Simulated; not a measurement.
For cubic Pa-3 C2H2 (model structure), PBEsol (PAW) gives:

| Item | Result |
|---|---|
| lattice parameter a | 6.013 Å |
| enthalpy of formation | 0.604 eV/atom |

Question: What does r²SCAN (PAW) give for the same quantities?

Answer: 
- lattice constant a: 6.022 Å (grows by 0.1 %)
- formation enthalpy: 0.559 eV/atom (shrinks by 0.045 eV/atom)

Changes are worked out from the printed values.

Unless a cell is named, each level is at its own relaxed cell (PBEsol 13.59, r²SCAN 13.65 Å³/atom).

The program's density-functional and Hartree–Fock values are scalar-relativistic unless marked +SOC, with PAW data made under PBE.

A model structure was made by putting elements into a prototype or built by hand; it is no filed structure, need not be a known phase, and can be a saddle point held by its symmetry.
